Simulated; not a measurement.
Start of a relaxation of zinc blende CdTe, (001) cell, strained to MgTe -1.0% (held in plane at the lattice of MgTe strained by -1 %):

```yaml
crystal:
  lattice:
    - [4.55723, 0.00000, 0.00000]
    - [0.00000, 4.55723, 0.00000]
    - [0.00000, 0.00000, 6.74257]
  atoms:
    - { symbol: Cd, position: [0.00000, 0.00000, 0.00000] }
    - { symbol: Te, position: [0.50000, 0.00000, 0.25000] }
    - { symbol: Cd, position: [0.50000, 0.50000, 0.50000] }
    - { symbol: Te, position: [0.00000, 0.50000, 0.75000] }
```

Calculation: PBE (plane waves to 420 eV, PAW). Scalar-relativistic, without spin–orbit coupling. Its k-point mesh 7×7×5, Fermi–Dirac width 0.01 eV.

Held fixed: cell quantities a, b, angles; free forces relaxed under 0.01 eV/Å.

### Question
What does it relax into, and how much energy is released?

### Answer
The energy falls by 0.005 eV, and the end has space group I-4m2, which the start had and the run cannot lower.

```yaml
crystal:
  lattice:
    - [4.55723, 0.00000, 0.00000]
    - [0.00000, 4.55723, 0.00000]
    - [0.00000, 0.00000, 6.83715]
  atoms:
    - { symbol: Cd, position: [0.00000, 0.00000, 0.00000] }
    - { symbol: Te, position: [0.50000, 0.00000, 0.25000] }
    - { symbol: Cd, position: [0.50000, 0.50000, 0.50000] }
    - { symbol: Te, position: [0.00000, 0.50000, 0.75000] }
```
